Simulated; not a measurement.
Base system: InSb in the zinc blende structure (space group F-43m, No. 216).

```
CELL_PARAMETERS angstrom
      0.00000     3.27807     3.27807
      3.27807     0.00000     3.27807
      3.27807     3.27807     0.00000
ATOMIC_POSITIONS crystal
  In 0.00000 0.00000 0.00000
  Sb 0.25000 0.25000 0.25000
```

Cartesian axes are those of the cell as printed.

Computed with DFT with r2SCAN, PAW potentials and a 500 eV plane-wave cutoff, no SOC.

Before the change:

| Property | Value |
|---|---|
| Valley order | Γ 0.02 eV; L along ⟨111⟩ 0.77 eV; a point along ⟨100⟩, about 0.8 Å⁻¹ from Γ 1.48 eV |
| Shortest interatomic distance | 2.839 Å |

Modification: uniaxial strain ε_zz = −2.00 %, all other strain components held at zero, atoms relaxed at fixed cell.

Q: What happens to the valley order and shortest interatomic distance?

A: The valley order (the lowest conduction-band minima on the path, energy above the VBM, named in the base's zone) goes from Γ 0.02 eV; L along ⟨111⟩ 0.77 eV; a point along ⟨100⟩, about 0.8 Å⁻¹ from Γ 1.48 eV to Γ 0.08 eV; L along [1-11] 0.74 eV; a point along [001], about 0.8 Å⁻¹ from Γ 1.29 eV; a point along [100], about 0.8 Å⁻¹ from Γ 1.44 eV; the shortest interatomic distance decreases by 0.019 Å to 2.820 Å.

Spin-orbit coupling, missing from the scalar runs, can matter with Sb. The levels and masses belong to the bands next to the band gap. Whether these cells are dynamically stable was not tested. All final runs are without spin polarisation. The unstrained cell's gap at Γ, 0.02 eV, is smaller than the smearing width of 0.05 eV.
